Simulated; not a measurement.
Start from Be2C (space group Fm-3m, No. 225; a = 4.3285 Å). Axes: x, y, z lie along the cube axes.

Calculations: PBE, PAW, 420 eV (spin-orbit coupling left out).

For the base:

- Valley order = X along ⟨100⟩ 1.17 eV
- Valence-band top at Γ = 0.00, 0.00, 0.00 eV

One thing is altered: biaxial strain −1.00 %, plane normal [001], relaxed out of plane (Cartesian); in-plane vectors clamped, the third vector and the atoms free.

Q: What happens to the in-plane stress?

A: The mean in-plane stress (compression positive) amounts to +6.1 GPa.

Q: What does the calculation give for the valley order after the change?

A: The valley order (the lowest conduction-band minima on the path, energy above the VBM, named in the base's zone) becomes X along [100] 1.10 eV; X along [001] 1.25 eV (base: X along ⟨100⟩ 1.17 eV).

Q: Predict the new valence-band top at Γ.

A: The valence-band top at Γ (three highest levels, from the VBM) changes from 0.00, 0.00, 0.00 eV to 0.00, 0.00, -0.09 eV.

The levels and masses belong to the bands next to the band gap. Stability against distortions was not tested.
